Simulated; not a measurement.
alpha quartz (0 0 1) on diamond (1 1 1) (film strained to the substrate, faces as cut)

A periodic stack without vacuum, alpha quartz (0 0 1) on diamond (1 1 1) (film strained to the substrate, faces as cut): substrate slab C56, film Si6O10, surface cells [[-2, 2], [-2, 0]] and [[1, 0], [1, 1]], film strained by +0.6 and +0.6 %, faces C/C and Si/Si as cut (like faces can put a slab off its formula).

The start was prepared with a machine-learned potential, and the result is one local minimum of a run without spin polarisation, with the in-plane cell held and forces under 0.04 eV/Å; the film can end far from its bulk form.

Computed with PBE (plane waves to 420 eV, PAW). No spin–orbit coupling; PBE gaps are too small against experiment. Its k-point mesh 5×5×1, Fermi–Dirac width 0.05 eV.

interface area: 22.1 Å²
period: 25.33 Å
gaps between the outermost planes at the two interfaces: 1.52 and 1.52 Å
C–Si contacts across the interfaces within 1.22 times the sum of covalent radii: 4, mean 1.96 Å
spin-polarised check at this geometry: local moments that cancel (net 0, absolute 3.0 μB per cell), energy -0.31 eV against the run without spin; forces then reach at least 0.7 eV/Å, so the geometry isn't relaxed for this lower state

```xyz
72
Lattice="5.0507 0.0004 -0.0607 2.5255 4.3742 0.0371 0.3244 -1.7926 25.3021" Properties=species:S:1:pos:R:3 pbc="T T T"
C      6.1113     2.8020     1.3420
C      3.5899     2.7856     1.1780
C      4.8585     0.5915     1.2194
C      2.3133     0.5961     1.2137
C      3.5817     4.2539     0.9197
C      6.1073     4.2690     1.0134
C      2.2792     2.0832     0.7481
C      4.8845     2.0531     0.7257
C      3.6135     1.2695     3.3544
C      1.0884     1.2660     3.3994
C      4.8689     3.4518     3.3713
C      2.3574     3.4521     3.4063
C      6.1326     2.7321     2.8713
C      3.6066     2.7246     2.8394
C      4.8709     0.5494     2.8486
C      2.3450     0.5466     2.8724
C      1.1127    -0.2239     5.4380
C      3.6375    -0.2238     5.3983
C      2.3760     1.9640     5.4563
C      4.8999     1.9644     5.4233
C      3.6306     1.2445     4.9140
C      1.1075     1.2407     4.9514
C      4.8889     3.4297     4.9292
C      2.3742     3.4284     4.9610
C      6.1876     2.6621     7.4842
C      3.6627     2.6618     7.5121
C      4.9252     0.4741     7.4611
C      2.3996     0.4737     7.4931
C      1.1309    -0.2474     6.9831
C      3.6558    -0.2473     6.9504
C      2.3936     1.9405     7.0037
C      4.9187     1.9409     6.9718
C      3.6882     1.1736     9.5439
C      6.2114     1.1702     9.5207
C      4.9445     3.3591     9.5729
C      7.4804     3.3604     9.5408
C      6.2059     2.6386     9.0362
C      3.6809     2.6382     9.0573
C      4.9441     0.4506     9.0085
C      2.4174     0.4502     9.0416
C      1.1868    -0.3104    11.6558
C      3.7112    -0.3173    11.5631
C      2.4496     1.8652    11.6165
C      4.9746     1.8679    11.5928
C      3.7057     1.1484    11.0959
C      6.2312     1.1452    11.0801
C      4.9614     3.3369    11.1309
C      7.5004     3.3366    11.0954
C      6.2567     2.5201    13.4575
C      3.7339     2.5346    13.6145
C      4.9610     0.3316    13.7169
C      2.5150     0.3616    13.7392
C      1.2104    -0.3712    13.3173
C      3.7264    -0.3869    13.0929
C      2.4766     1.8230    13.2454
C      4.9829     1.8186    13.2509
Si     3.7727     0.3968    15.2570
Si     1.3967     0.4437    19.0022
Si     5.0529     2.5944    17.1499
O      5.9710     1.8403    18.2620
O      6.0626     3.3428    16.1027
O      1.5762    -0.6790    17.8379
O      4.0682     1.5081    16.4290
Si     3.9413     0.1746    20.8014
Si     6.4270     0.2277    24.4796
Si     5.1235     2.3938    22.6575
O      5.3362    -0.0817    20.0080
O      6.1702     1.6540    23.6742
O      3.4752    -1.2302    21.4724
O      2.8077     0.7109    19.7642
O      1.6364    -0.8898    23.3656
O      4.1503     1.2831    21.9758
```
